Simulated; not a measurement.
Spinel GeFe₂O₄, treated with LDA (PAW).

Numerical settings: plane-wave cutoff 520 eV, 12×12×12 k mesh, Fermi–Dirac smearing 0.05 eV, spin-polarised with parallel moments, scalar-relativistic PAW data made under PBE.

Cell (measured lattice):

```
Fe2GeO4
1.0
    0.00000     4.20550     4.20550
    4.20550     0.00000     4.20550
    4.20550     4.20550     0.00000
Ge Fe O
2 4 8
Direct
  0.00000   0.00000   0.00000
  0.25000   0.25000   0.25000
  0.62500   0.12500   0.62500
  0.12500   0.62500   0.62500
  0.62500   0.62500   0.12500
  0.62500   0.62500   0.62500
  0.37351   0.87948   0.37351
  0.37052   0.87649   0.87649
  0.37351   0.37351   0.87948
  0.87649   0.37052   0.87649
  0.37351   0.37351   0.37351
  0.87649   0.87649   0.87649
  0.87948   0.37351   0.37351
  0.87649   0.87649   0.37052
```
Starting moments (μB, in the order of the record's atoms Ge Ge Fe Fe Fe Fe O O O O O O O O): 0.0 0.0 4.0 4.0 4.0 4.0 0.0 0.0 0.0 0.0 0.0 0.0 0.0 0.0.

Task: Predict the magnetic moment (largest site, within a sphere).

Result: 
* **magnetic moment (largest site, within a sphere)**: 3.37 μB

Note: the magnetic order was assumed, not searched for or taken from measurement; cell and atoms aren't relaxed at this level (pressure -11.0 GPa); functionals without U or exact exchange can leave correlated insulators metallic, so the missing gap need not be real.

Moments are spin moments.

The computed numbers hold no vibrational or temperature effects.

Cost on a shared machine: roughly 100 core-seconds.
